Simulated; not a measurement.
**Input and output of a self-consistent single point for SnSe2 (P-3m1, 3 atoms in the cell) (unnamed code)**

Level of theory: PBE, PAW files (plane waves; the unnamed code).

Input as run:

Unnamed-code input:
```yaml
# SnSe2
crystal:
  lattice:
    - [3.825764, 0.000000, 0.000000]
    - [-1.912882, 3.313209, 0.000000]
    - [0.000000, 0.000000, 6.458639]
  atoms:
    - { symbol: Sn, position: [0.000000, 0.000000, 0.000000] }
    - { symbol: Se, position: [0.666667, 0.333333, 0.757100] }
    - { symbol: Se, position: [0.333333, 0.666667, 0.242900] }
basis:
  ecutwfc: 30.9 Ry
kpoints:
  mp_grid: { grid: [7, 7, 4] }
hamiltonian:
  xc: pbe
  pseudopotentials: { paw: { folder: ./paw }, kind: paw }
scf:
  occupations: { method: fixed }
output:
  forces: true
  eigenvalues: true
  stress: true
```

Output (repeated stretches shortened):

```
WARN the atoms were moved onto the symmetric positions of the space group found under crystal.symmetry.tolerance 1.0e-5 (fractional …
WARN dft: RAYON_NUM_THREADS=1 ignored (pool sized by the plan → 1); use --threads N
Pseudopotentials: kind: paw
Pseudopotential: Sn, paw, valence charge 14
Pseudopotential: Se, paw, valence charge 16
Crystal: 3 atoms, lattice volume = 81.867 Å³
Basis set: ecut = 420.4159175005146 eV, 1629 PW (Γ), exchange–correlation on 54×54×90 points (8 copies of the dense FFT grid, shifted against one another)
Bands: 28, of which v1, the nominal top of the filled ones, is band 23 counted from 1 (22 counted from 0)
Symmetry: 12 space group operations
Space group: P-3m1 (ITA 164), of the structure as read, at distance tolerance 4.3e-5 Å
k-points: 28 of 196
Initial density: superposition of atomic densities (chi_scale 0.1, normalization cell, long waves kept (reshape's long-wave potential 0.12 eV rms))
Initial wavefunctions: pseudopotential atomic-orbital guess
Eigensolver: davidson
Functional: x = pbe(κ = 0.804, μ = 0.2195149727645171), c = pbe(β = 0.06672455060314922)
SCF iter   1: F=—  HF=-16963.832891 eV  |F-HF|=—  |Δ(HF+E_count)|=         —  Δρ=3.15e-2  dr2=1.55e0  ethr=3.10e-3  ⟨swp⟩=5.0  Hψ=2863  notcnv=0  defer=79
all-band conjugate gradients solve this SCF's bands
preconditioner: auto → Resta (q_TF=auto, 2.478 Å⁻¹)
SCF iter   2: F=—  HF=-16963.502383 eV  |F-HF|=—  |Δ(HF+E_count)|=   3.31e-1  Δρ=1.60e-2  dr2=2.31e-1  ethr=3.10e-3  ⟨swp⟩=2.0  Hψ=1125  notcnv=0  defer=31
SCF iter   3: F=—  HF=-16963.454620 eV  |F-HF|=—  |Δ(HF+E_count)|=   4.78e-2  Δρ=4.94e-3  dr2=1.67e-2  ethr=5.02e-4  ⟨swp⟩=2.0  Hψ=945  notcnv=0  defer=78
SCF iter   4: F=—  HF=-16963.455026 eV  |F-HF|=—  |Δ(HF+E_count)|=   4.06e-4  Δρ=9.87e-4  dr2=1.25e-3  ethr=3.62e-5  ⟨swp⟩=2.0  Hψ=1444  notcnv=0  defer=84
SCF iter   5: F=—  HF=-16963.455287 eV  |F-HF|=—  |Δ(HF+E_count)|=   2.60e-4  Δρ=4.88e-4  dr2=2.07e-4  ethr=2.73e-6  ⟨swp⟩=2.0  Hψ=1456  notcnv=0  defer=84
SCF iter   6: F=—  HF=-16963.455614 eV  |F-HF|=—  |Δ(HF+E_count)|=   3.28e-4  Δρ=1.26e-4  dr2=1.67e-5  ethr=4.49e-7  ⟨swp⟩=2.5  Hψ=1431  notcnv=0  defer=84
SCF iter   7: F=—  HF=-16963.455648 eV  |F-HF|=—  |Δ(HF+E_count)|=   3.41e-5  Δρ=4.11e-5  dr2=1.32e-6  ethr=3.63e-8  ⟨swp⟩=2.0  Hψ=1390  notcnv=0  defer=37
SCF iter   8: F=—  HF=-16963.455654 eV  |F-HF|=—  |Δ(HF+E_count)|=   5.31e-6  Δρ=7.43e-6  dr2=1.16e-7  ethr=2.87e-9  ⟨swp⟩=2.1  Hψ=983  notcnv=0  defer=45
SCF iter   9: F=-16963.455654 eV  HF=-16963.455654 eV  |F-HF|=2.50e-8  |Δ(HF+E_count)|=   2.89e-7  Δρ=3.08e-6  dr2=1.06e-8  ethr=2.17e-10  ⟨swp⟩=11.0  Hψ=3907  notcnv=0
SCF 1 converged in 9 iterations: F = -16963.455654 eV  dr2 = 1.06e-8
SCF converged after 9 iterations
Free energy (F): -16963.455654 eV
Harris-Foulkes:  -16963.455654 eV  (|F-HF|=2.50e-8)
Internal energy: -16963.455654 eV  (E = F + TS)
E sigma→0 (E₀):  -16963.455654 eV
Fermi energy:    7.006028 eV
--- Per-component energies (eV) ---
  E_band       = -903.410403
  E_kinetic    = 390.261184
  E_local      = -7006.631479  (includes V_loc(G=0)·N_el)
  E_nonlocal   = -563.643123
  E_hartree    = 3620.077365
  E_xc         = -295.595443
  E_vxc        = -260.528779  (∫ρ·V_xc dr)
  E_paw        = -8631.751783  (= ΣΔE_a)
  E_vpaw       = -703.022791  (= ΣTr[D̂ρ^β])
  E_aug_tail   = -0.000479  (compensation charges beyond the density's cutoff)
  E_ewald      = -4476.171895
  E_smearing   = -0.000000  (= −TS)
  E_closure    = -0.000000  (closes the sum)
  Σ components = -16963.455654   (vs F -16963.455654, Δ=0.00e0)
--- Forces (eV/Å), atoms counted from 1 ---
  atom   1  Sn     0.00000000     0.00000000     0.00000000
  atom   2  Se    -0.00000000    -0.00000000    -0.35604834
  atom   3  Se     0.00000000     0.00000000     0.35604834
  max |Σ_I F_I| component: 2.31e-18 eV/Å
--- Stress (GPa, compression-positive) ---
        2.667467       0.000000      -0.000000
        0.000000       2.667467       0.000000
       -0.000000       0.000000       2.818957
  P = ⅓ Tr σ = 2.7180 GPa (27.180 kbar)
  The stress holds the Pulay correction. Without it, at fixed plane waves, as pw.x and ABINIT print it: P = 2.7075 GPa
--- Band table (eV; the first three rows and the last of 28) ---
  k-point 0: bands = ["-39.7019", "-39.7019", "-39.7019", "-39.7019", "-39.6730", "-39.6730", "-39.6726", "-39.6726", "-39.6618", "-39.6617", "-14.1579", "-14.1579", "-14.1221", "-14.1102", "-14.1102", "-6.6713", "-5.1224", "1.0902", "6.4833", [...]
  k-point 1: bands = ["-39.7019", "-39.7019", "-39.7019", "-39.7019", "-39.6730", "-39.6730", "-39.6726", "-39.6726", "-39.6618", "-39.6617", "-14.1579", "-14.1579", "-14.1221", "-14.1102", "-14.1102", "-6.6193", "-5.2275", "1.3781", "5.8454", [...]
  k-point 2: bands = ["-39.7019", "-39.7019", "-39.7019", "-39.7019", "-39.6729", "-39.6729", "-39.6727", "-39.6727", "-39.6618", "-39.6617", "-14.1579", "-14.1579", "-14.1221", "-14.1102", "-14.1102", "-6.5600", "-5.3377", "1.7225", "5.1529", [...]
  k-point 27: bands = ["-39.7017", "-39.7016", "-39.7014", "-39.7014", "-39.6731", "-39.6729", "-39.6729", "-39.6728", "-39.6614", "-39.6614", "-14.1849", "-14.1610", "-14.1168", "-14.1060", "-14.0899", "-4.8838", "-4.6068", "-0.0859", "2.9425", [...]
```

The run converged in 9 iterations.

The starting cell comes from a database of computed structures (which also holds hypothetical and non-ambient phases and stackings), without a prior relaxation at this level. Its lattice was rescaled by a random factor within 2.5 % of one. The unnamed code's pressure includes its estimate of the finite-basis (Pulay) stress.
